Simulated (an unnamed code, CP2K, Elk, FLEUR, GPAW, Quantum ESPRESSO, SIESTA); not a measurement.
Br (Cmce, 4 atoms in the cell) computed with different codes at matched settings

Self-consistent single point.

```yaml
crystal:
  lattice:
    - [2.28883, -3.40770, 0.00000]
    - [2.28883, 3.40770, 0.00000]
    - [0.00000, 0.00000, 8.91010]
  atoms:
    - { symbol: Br, position: [0.86100, 0.86100, 0.88900] }
    - { symbol: Br, position: [0.63900, 0.63900, 0.38900] }
    - { symbol: Br, position: [0.36100, 0.36100, 0.61100] }
    - { symbol: Br, position: [0.13900, 0.13900, 0.11100] }
```

All programs got the same cell, k-point mesh and kind of occupations (in the unnamed code's words: kpoints.mp_grid.grid = 5 5 2; scf.occupations.method = fermi_dirac; scf.occupations.width = 0.02 eV); potentials, basis and cutoffs are each program's usual ones.

| code | model | pressure (GPa) | largest force (eV/Å) | gap on the mesh (eV) | k-points | cutoff |
|---|---|---|---|---|---|---|
| GPAW | PBE, GPAW PAW datasets PBE (gpaw-data 1.0.1) | 0.23 | 0.228 | 1.591 | 18 | 550 eV |
| Quantum ESPRESSO | PBE, PseudoDojo standard norm-conserving (PBE) pseudopotentials | 0.03 | 0.158 | 1.569 | 18 | 50 Ry |
| Elk | PBE, all-electron FP-LAPW, Elk's shipped species files, default APW+lo basis | – | – | 1.580 | 18 | default |
| unnamed code | PBE, default PAW files | 0.02 | 0.144 | 1.603 | 18 | default |
| SIESTA | GGA PBE, numerical atomic orbitals DZP, PseudoDojo PBE standard norm-conserving potentials (rewritten from UPF to PSML) | -0.57 | 0.638 | 1.529 | 28 | grid 350 Ry |
| FLEUR | PBE, all-electron FLAPW (FLEUR), scalar-relativistic valence | – | 0.189 | 1.595 | 18 | Kmax 3.9 1/bohr |
| CP2K | PBE, GPW, DZVP-MOLOPT-SR-GTH basis, GTH-PBE potentials (GTH_POTENTIALS) | 1.11 | 0.641 | 1.495 | 26 | grid 400 Ry |

A dash marks a value that a program does not give, or that is left out as unsure.

Gaps are read on the mesh.

The spread over the programs that give each value: pressure within 1.68 GPa; largest force within 0.497 eV/Å; gap on the mesh within 0.108 eV.

The starting cell has typed, rounded lattice constants, without a prior relaxation at this level. Its lattice was rescaled by a random factor within 2.5 % of one.

Problem. Why do the programs differ, and what cannot be compared?

Solution. Differences of this kind can come from the potentials, where these differ, and from what each basis and cutoff leave unconverged. The zero of total energies and Fermi levels follows the potentials and each program's conventions, so they are not compared here. SIESTA and CP2K use small atom-centred bases, whose incompleteness enters pressures, forces and empty levels differently from a plane-wave cutoff. Elk and FLEUR treat all electrons, but the usual bases taken here (sphere radii, linearisation, local orbitals, empty states) were not tested for convergence, so the values are no reference for the others. The unnamed code's pressure is given at a fixed set of plane waves, as the other plane-wave codes print theirs. The programs reduce the same mesh by symmetry to different extents, which changes the work and not the result. In the pressure, CP2K (by 1.08) lies more than 1 GPa from the median of the plane-wave programs. In the force vectors, GPAW (by 0.095), SIESTA (by 0.517) and CP2K (by 0.526) lie more than 0.08 eV/Å from the median of the plane-wave programs.

Left out of this page: ABINIT (with a known weakness of the program).

The unnamed code is a first-principles code.

Keys are those of the unnamed code.
